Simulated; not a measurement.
Reference: TlBr (Pm-3m), r2SCAN+D4 with spin-orbit coupling, rigid bands (plane waves, PAW); axes and stresses refer to this cell.

```yaml
crystal:
  lattice:
    - [3.99142, 0.00000, 0.00000]
    - [0.00000, 3.99142, 0.00000]
    - [0.00000, 0.00000, 3.99142]
  atoms:
    - { symbol: Tl, position: [0.00000, 0.00000, 0.00000] }
    - { symbol: Br, position: [0.50000, 0.50000, 0.50000] }
```

The hole conductivity mass comes out as 0.46 mₑ. The band gap comes out as 1.62 eV and the Seebeck coefficient, p-type 1e19 cm⁻³ is 282 μV/K.

Question: Change: biaxial stress xx = yy = -1 GPa (compression positive). What happens to hole conductivity mass, band gap, Seebeck coefficient, p-type 1e19 cm⁻³?

Answer: hole conductivity mass rises to 0.48 mₑ; band gap moves little, to 1.65 eV; Seebeck coefficient, p-type 1e19 cm⁻³ drops to 261 μV/K.

Question: Change: biaxial stress xx = yy = 1 GPa (compression positive). What happens to hole conductivity mass, band gap, Seebeck coefficient, p-type 1e19 cm⁻³?

Answer: hole conductivity mass moves little, to 0.45 mₑ; band gap drops to 1.52 eV; Seebeck coefficient, p-type 1e19 cm⁻³ drops to 216 μV/K.

Question: Change: biaxial stress xx = yy = 2 GPa (compression positive). What happens to hole conductivity mass, band gap, Seebeck coefficient, p-type 1e19 cm⁻³?

Answer: hole conductivity mass moves little, to 0.44 mₑ; band gap decreases to 1.44 eV; Seebeck coefficient, p-type 1e19 cm⁻³ decreases to 196 μV/K.

Question: Change: hydrostatic pressure -2 GPa. What happens to hole conductivity mass, band gap, Seebeck coefficient, p-type 1e19 cm⁻³?

Answer: hole conductivity mass grows to 0.67 mₑ; band gap goes up to 2.01 eV; Seebeck coefficient, p-type 1e19 cm⁻³ increases to 349 μV/K.

Question: Change: uniaxial stress along [110] of -2 GPa (compression positive). What happens to hole conductivity mass, band gap, Seebeck coefficient, p-type 1e19 cm⁻³?

Answer: hole conductivity mass moves little, to 0.46 mₑ; band gap moves little, to 1.58 eV; Seebeck coefficient, p-type 1e19 cm⁻³ moves little, to 290 μV/K.

Question: Change: uniaxial stress zz = -2 GPa (compression positive). What happens to hole conductivity mass, band gap, Seebeck coefficient, p-type 1e19 cm⁻³?

Answer: hole conductivity mass goes up to 0.48 mₑ; band gap falls to 1.53 eV; Seebeck coefficient, p-type 1e19 cm⁻³ decreases to 202 μV/K.

Masses are for dilute carriers at 300 K, harmonic means over directions unless an axis is named. Seebeck coefficients are for the stated density at 300 K, with one relaxation time for all states and whether or not that doping can be reached. Stresses and pressures are the targets of the relaxation.  The structure type is held under load, also where the real crystal would transform.
